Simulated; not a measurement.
The reference is SiSe2 (space group Ibam, No. 72; a = 6.241 Å, b = 9.999 Å, c = 5.878 Å; made of chains). Axes: x, y, z lie along a, b, c of the conventional cell.

Structures relaxed with r2SCAN, no spin-orbit coupling.

Base:

Simulated powder pattern, Cu Kα, λ = 1.54184 Å (kinematic, ideal powder, no thermal factors, no anomalous dispersion; the 14 strongest lines at most, above 2 %, up to 2θ = 90°):

```tsv
2θ (°)	I/Imax (%)	hkl
16.75	30	(110)
27.44	100	(121)
28.61	10	(200)
30.42	14	(002)
33.73	9.3	(211)
35.93	8.8	(040)
42.24	17	(202)
42.56	5.9	(231)
46.55	13	(240)
47.77	16	(042)
49.96	8.1	(321)
52.25	16	(123)
54.84	8.4	(312)
59.53	11	(161)
```

Perturbation: biaxial strain +1.10 %, plane normal [001], relaxed out of plane (Cartesian); in-plane vectors clamped, the third vector and the atoms free.

After the change:

Simulated powder pattern, Cu Kα, λ = 1.54184 Å (kinematic, ideal powder, no thermal factors, no anomalous dispersion; the 14 strongest lines at most, above 2 %, up to 2θ = 90°):

```tsv
2θ (°)	I/Imax (%)	hkl
16.56	33	(110)
27.23	100	(121)
28.29	9.9	(200)
30.42	14	(002)
33.43	10	(211)
35.52	8.9	(040)
42.02	16	(202)
42.14	6.9	(231)
46.02	12	(240)
47.45	16	(042)
49.43	7.2	(321)
52.13	16	(123)
54.41	9.2	(312)
58.87	11	(161)
```

The indices refer to each structure's own conventional cell; one index is shown for lines that coincide.

A biaxial case was relaxed in a doubled cell and then solved in the primitive one. No phonon test of stability was made. No dispersion term is included, though the crystal is made of layers, chains or molecules, so its spacings can come out too wide.
